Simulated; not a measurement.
Here is the system:

```
CELL_PARAMETERS angstrom
      4.41242     0.00000     0.00000
      0.00000     4.41242     0.00000
      0.00000     0.00000     2.87651
ATOMIC_POSITIONS crystal
  Ge 0.50000 0.50000 0.50000
  Ge 0.00000 0.00000 0.00000
  O  0.30577 0.30577 0.00000
  O  0.69423 0.69423 0.00000
  O  0.19423 0.80577 0.50000
  O  0.80577 0.19423 0.50000
```

Space group of this cell: P4_2/mnm, rutile. The cell is taken as given; by r2SCAN its mean pressure is -1.0 GPa.

Method: r2SCAN (plane waves, PAW).

The current runs along the normal of the first two printed vectors; no spin-orbit coupling. Scaled by the factor s: the length along the current (ions clamped). The meshes follow the cell: 8×8×12 and 8×8 across at s = 0.97, 8×8×10 and 8×8 across at s = 1.00, 8×8×10 and 8×8 across at s = 1.03.

| s | mean pressure (GPa) | band gap (eV) |
|---|---|---|
| 0.97 | 9.5 | 3.05 |
| 1.00 | -1.0 | 2.45 |
| 1.03 | -9.5 | ? |

Question: Take the slope of the band gap against ln s from the two given rows, extrapolate to s = 1.03, and say what the run there gives.

Answer: Slope = (3.05 − 2.45) / ln 0.97 = -19.7 eV. The line gives 2.45 + (-19.7) × ln 1.03 = 1.87 eV. The run gives 1.89 eV, 0.02 eV over the line, 4 % of the predicted step.
